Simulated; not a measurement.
## A computed series for TlSnCl3: element substitutions

Take TlSnCl3 in the cubic perovskite structure (space group Pm-3m, No. 221) as the base.

```
TlSnCl3
1.0
    5.57778     0.00000     0.00000
    0.00000     5.57778     0.00000
    0.00000     0.00000     5.57778
Tl Sn Cl
1 1 3
Direct
  0.00000   0.00000   0.00000
  0.50000   0.50000   0.50000
  0.00000   0.50000   0.50000
  0.50000   0.50000   0.00000
  0.50000   0.00000   0.50000
```

Each row replaces one element on all its sites; cell and atoms are relaxed.

All numbers come from plane-wave PAW DFT at the PBE level (unnamed code 420 eV), spin-orbit coupling left out.

Candidates:
(a) Sn → Sb
(b) Tl → Hg
(c) Sn → Pd

Before the change:

```
Quantity       Value
--------  ----------
Density   4.11 g/cm³
```

Q: Order them by density, highest first.

A: (c) Sn → Pd (5.62 g/cm³), (b) Tl → Hg (4.62 g/cm³), (a) Sn → Sb (4.24 g/cm³)

Swap products start from the parent's structure and symmetry; they can be hypothetical, and stability was not tested. No Hubbard U is applied, and the spin state is the run's own (TlPdCl3 without spin polarisation); the real compound may be an antiferromagnetic insulator. Run without spin polarisation: TlSbCl3 (odd electron count) and SnHgCl3 (odd electron count). TlSnCl3 in this structure type is a model phase that may not exist.
